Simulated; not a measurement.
**Effect of biaxial strain −2.00 %, plane normal [001], relaxed out of plane on CdSe**

The parent structure is CdSe in the zinc blende structure (space group F-43m, No. 216; a = 6.007 Å). Axes: x, y, z lie along the cube axes.

The change: compressive biaxial strain of 2.00 % in the plane normal to [001], as in epitaxy on a mismatched substrate; the out-of-plane cell vector and the atoms relax.

Computed with LDA/PAW, scalar-relativistic without spin-orbit coupling. Settings: 10×10×10 k-points, 0.05 eV Fermi–Dirac smearing.

```json
[
 {"quantity": "shortest interatomic distance", "base": "2.601 Å", "changed": "2.592 Å", "shift": "-0.009 Å"},
 {"quantity": "energy relative to the base (free energy F)", "base": "0 meV/atom", "changed": "+3.3 meV/atom", "shift": "+3.3 meV/atom"},
 {"quantity": "pressure (mean of the normal stresses, compression positive)", "base": "0.00 GPa", "changed": "0.65 GPa", "shift": "+0.65 GPa"},
 {"quantity": "band gap", "base": "0.41 eV", "changed": "0.37 eV", "shift": "-0.04 eV"},
 {"quantity": "gap character", "base": "direct at Γ", "changed": "direct at Γ", "shift": "–"},
 {"quantity": "electron mass", "base": "0.041 mₑ (at Γ)", "changed": "0.050 mₑ out of plane, 0.038 mₑ in plane (at Γ)", "shift": "–"},
 {"quantity": "valence-band top at Γ (three highest levels, from the VBM)", "base": "0.00, 0.00, 0.00 eV", "changed": "0.00, 0.00, -0.18 eV", "shift": "–"},
 {"quantity": "out-of-plane strain", "base": "–", "changed": "+2.89 %", "shift": "–"},
 {"quantity": "ratio −ε⊥/ε∥", "base": "–", "changed": "1.44", "shift": "–"},
 {"quantity": "mean in-plane stress (compression positive)", "base": "–", "changed": "+1.0 GPa", "shift": "–"}
]
```

Final structure (turned so that z lies along the plane normal):

```
CdSe
1.0
    4.16297     0.00000     0.00000
    0.00000     4.16297     0.00000
    2.08148    -2.08148     3.09047
Cd Se
1 1
Direct
  0.00000   0.00000   0.00000
  0.75000   0.75000   0.50000
```

Effective masses come from finite differences of ±0.01 Å⁻¹. Stability against distortions was not tested. Labels are those of the standard path for the cell's own space group.
